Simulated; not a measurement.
# Worked example: self-consistent single point of LaSF (P4mm, 6 atoms in the cell) in the unnamed code

Level of theory: LDA (PW92), default PAW files made with PBE (plane waves; the unnamed code).

This input was run:

Unnamed-code input:
```yaml
crystal:
  lattice:
    - [4.028427, 0.000000, 0.000000]
    - [0.000000, 4.028427, 0.000000]
    - [0.000000, 0.000000, 6.927966]
  atoms:
    - { symbol: La, position_ang: [0.000000, 2.014213, 5.384325] }
    - { symbol: La, position_ang: [2.014213, 0.000000, 1.593640] }
    - { symbol: S, position_ang: [2.014213, 0.000000, 4.512046] }
    - { symbol: S, position_ang: [0.000000, 2.014213, 2.415920] }
    - { symbol: F, position_ang: [2.014213, 2.014213, 0.000000] }
    - { symbol: F, position_ang: [0.000000, 0.000000, 0.000000] }
basis:
  ecutwfc: 420.0 eV
kpoints:
  mp_grid:
    grid: [6, 6, 4]
hamiltonian:
  xc: lda
  pseudopotentials:
    kind: paw
scf:
  occupations:
    method: fixed
output:
  forces: true
  eigenvalues: true
  stress: true
```

Output (repeated stretches shortened):

```
WARN dft: RAYON_NUM_THREADS=1 ignored (pool sized by the plan → 1); use --threads N
Pseudopotentials: kind: paw
Pseudopotential: La, paw, valence charge 11
Pseudopotential: S, paw, valence charge 6
Pseudopotential: F, paw, valence charge 7
Crystal: 6 atoms, lattice volume = 112.429 Å³
Basis set: ecut = 420 eV, 2167 PW (Γ)
Bands: 30, of which v1, the nominal top of the filled ones, is band 24 counted from 1 (23 counted from 0)
Symmetry: 8 space group operations
Space group: P4mm (ITA 99), of the structure as read, at distance tolerance 4.8e-5 Å
k-points: 30 of 144 (time reversal used)
PAW frozen core: La, regenerated for the run's functional, and the local potential with it
PAW frozen core: S, regenerated for the run's functional, and the local potential with it
PAW frozen core: F, regenerated for the run's functional, and the local potential with it
Initial density: superposition of atomic densities (neutral atoms: chi_scale 0, normalization atom), corrected by the library's trained network
Initial wavefunctions: pseudopotential atomic-orbital guess
Eigensolver: davidson
Functional: x = slater, c = lda
SCF iter   1: F=—  HF=-15492.395971 eV  |F-HF|=—  |Δ(HF+E_count)|=         —  Δρ=1.34e-2  dr2=1.67e-1  ethr=1.77e-3  ⟨swp⟩=4.8  Hψ=3619  notcnv=0  defer=61
all-band conjugate gradients solve this SCF's bands
preconditioner: auto → Resta (q_TF=auto, 2.367 Å⁻¹)
SCF iter   2: F=—  HF=-15492.356830 eV  |F-HF|=—  |Δ(HF+E_count)|=   3.91e-2  Δρ=4.40e-3  dr2=1.26e-2  ethr=3.49e-4  ⟨swp⟩=3.3  Hψ=2047  notcnv=0  defer=98
SCF iter   3: F=—  HF=-15492.354794 eV  |F-HF|=—  |Δ(HF+E_count)|=   2.04e-3  Δρ=1.94e-3  dr2=3.07e-3  ethr=2.62e-5  ⟨swp⟩=2.6  Hψ=1650  notcnv=0  defer=119
SCF iter   4: F=—  HF=-15492.354499 eV  |F-HF|=—  |Δ(HF+E_count)|=   2.96e-4  Δρ=9.61e-4  dr2=1.13e-3  ethr=6.40e-6  ⟨swp⟩=2.5  Hψ=1317  notcnv=0  defer=120
SCF iter   5: F=—  HF=-15492.354311 eV  |F-HF|=—  |Δ(HF+E_count)|=   1.87e-4  Δρ=2.10e-4  dr2=6.42e-5  ethr=2.36e-6  ⟨swp⟩=2.8  Hψ=1160  notcnv=0  defer=120
SCF iter   6: F=—  HF=-15492.354303 eV  |F-HF|=—  |Δ(HF+E_count)|=   8.09e-6  Δρ=2.38e-5  dr2=1.11e-6  ethr=1.34e-7  ⟨swp⟩=2.4  Hψ=1520  notcnv=0  defer=75
SCF iter   7: F=-15492.354303 eV  HF=-15492.354303 eV  |F-HF|=1.03e-8  |Δ(HF+E_count)|=   2.25e-7  Δρ=3.37e-6  dr2=2.30e-8  ethr=2.08e-10  ⟨swp⟩=10.9  Hψ=5668  notcnv=0
SCF 1 converged in 7 iterations: F = -15492.354303 eV  dr2 = 2.30e-8
SCF converged after 7 iterations
Free energy (F): -15492.354303 eV
Harris-Foulkes:  -15492.354303 eV  (|F-HF|=1.03e-8)
Internal energy: -15492.354303 eV  (E = F + TS)
E sigma→0 (E₀):  -15492.354303 eV
Fermi energy:    9.208574 eV
--- Per-component energies (eV) ---
  E_band       = -81.741108
  E_kinetic    = 1008.842787
  E_local      = -2142.008152  (includes V_loc(G=0)·N_el)
  E_nonlocal   = 410.141693
  E_hartree    = 798.790545
  E_xc         = -627.501985
  E_vxc        = -675.185390  (∫ρ·V_xc dr)
  E_paw        = -12001.770211  (= ΣΔE_a)
  E_vpaw       = -281.115617  (= ΣTr[D̂ρ^β])
  E_aug_tail   = 0.004066  (compensation charges beyond the density's cutoff)
  E_ewald      = -2940.031376
  E_core_change = 1.178331  (= ΣΔE_core)
  E_smearing   = -0.000000  (= −TS)
  E_closure    = 0.000000  (closes the sum)
  Σ components = -15492.354303   (vs F -15492.354303, Δ=0.00e0)
--- Forces (eV/Å), atoms counted from 1 ---
  atom   1  La    -0.00000000     0.00000000    -0.27559950
  atom   2  La     0.00000000     0.00000000     0.06226035
  atom   3  S     -0.00000000     0.00000000     0.06954832
  atom   4  S      0.00000000     0.00000000     0.03989205
  atom   5  F      0.00000000     0.00000000     0.05195427
  atom   6  F      0.00000000     0.00000000     0.05195427
  max |Σ_I F_I| component: 9.76e-6 eV/Å
--- Stress (GPa, compression-positive) ---
       -4.284108       0.000000       0.000000
        0.000000      -4.284108       0.000000
        0.000000       0.000000      -4.252267
  P = ⅓ Tr σ = -4.2735 GPa (-42.735 kbar)
  The stress holds the Pulay correction. Without it, at fixed plane waves, as pw.x and ABINIT print it: P = -4.5706 GPa
--- Band table (eV; the first three rows and the last of 30) ---
  k-point 0: bands = ["-22.3447", "-22.2441", "-14.3016", "-13.8835", "-5.9518", "-5.9518", "-5.9095", "-5.8330", "-5.7561", "-5.7561", "-1.6626", "-1.4851", "3.3450", "3.3450", "3.4823", "3.6812", "4.5371", "4.5371", "6.9673", "7.9490", "7.9490", [...]
  k-point 1: bands = ["-22.3400", "-22.2490", "-14.3008", "-13.8835", "-6.0858", "-5.9384", "-5.9384", "-5.7705", "-5.7705", "-5.6446", "-1.7196", "-1.4257", "3.3549", "3.3549", "3.4782", "3.6759", "4.5218", "4.5218", "6.9835", "8.0056", "8.0056", [...]
  k-point 2: bands = ["-22.3348", "-22.2545", "-14.3000", "-13.8835", "-6.1693", "-5.9222", "-5.9222", "-5.7877", "-5.7877", "-5.5487", "-1.7629", "-1.3796", "3.3654", "3.3654", "3.4751", "3.6670", "4.5064", "4.5064", "7.0370", "8.0688", "8.0688", [...]
  k-point 29: bands = ["-22.2016", "-22.1999", "-14.2354", "-14.2354", "-6.2725", "-6.2725", "-6.0629", "-6.0588", "-5.8022", "-5.8022", "-1.5243", "-1.4690", "3.1607", "3.2277", "4.1154", "4.1154", "4.6147", "4.6835", "6.7577", "6.7577", "8.1192", [...]
```

The run converged in 7 iterations.

The starting cell comes from a database of computed structures (which also holds hypothetical and non-ambient phases and stackings), without a prior relaxation at this level. Its lattice was rescaled by up to half a per cent. One atom was moved a little off its site on purpose. With a pressure of about -4 GPa the cell is away from its equilibrium volume at this level. The unnamed code's pressure includes its estimate of the finite-basis (Pulay) stress.
